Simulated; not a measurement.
The reference is a 16-atom supercell of Ge in the diamond structure (space group Fd-3m, No. 227) at its relaxed geometry.

```xyz
16
Lattice="0.0000 5.7617 5.7617 5.7617 0.0000 5.7617 5.7617 5.7617 0.0000" Properties=species:S:1:pos:R:3 pbc="T T T"
Ge     2.8808     2.8808     2.8808
Ge     5.7617     5.7617     2.8808
Ge     5.7617     2.8808     5.7617
Ge     8.6425     5.7617     5.7617
Ge     2.8808     5.7617     5.7617
Ge     5.7617     8.6425     5.7617
Ge     5.7617     5.7617     8.6425
Ge     8.6425     8.6425     8.6425
Ge     4.3213     4.3213     4.3213
Ge     7.2021     7.2021     4.3213
Ge     7.2021     4.3213     7.2021
Ge    10.0829     7.2021     7.2021
Ge     4.3213     7.2021     7.2021
Ge     7.2021    10.0829     7.2021
Ge     7.2021     7.2021    10.0829
Ge    10.0829    10.0829    10.0829
```

Method: Kohn–Sham DFT with the PBE functional, run with PAW and 420 eV plane waves, without spin-orbit coupling.

One neutral defect a cell, atoms relaxed at fixed cell.

One change was made to it. Results:

The pressure goes from zero to 1.6 GPa; the largest displacement of a host atom from its site in the perfect cell comes out as 0.07 Å.

**Question.** Which change produced these results?
A) Ge interstitial (started 2.35 Å from the nearest host atom), symmetric start
B) Ge vacancy
C) Cd on a Ge site
D) Si on a Ge site

**Answer.** C, Cd on a Ge site. For comparison, the pressure in the other runs: Ge interstitial (started 2.35 Å from the nearest host atom), symmetric start gives 3.8 GPa; Ge vacancy gives -1.2 GPa; Si on a Ge site gives -0.7 GPa.

The cell is small, so the values are those of an ordered compound at a high defect concentration; dilute-limit values will differ. Defects with a symmetric start kept the site's symmetry and may sit on a saddle; the others started slightly shaken. The final runs are not spin-polarised.
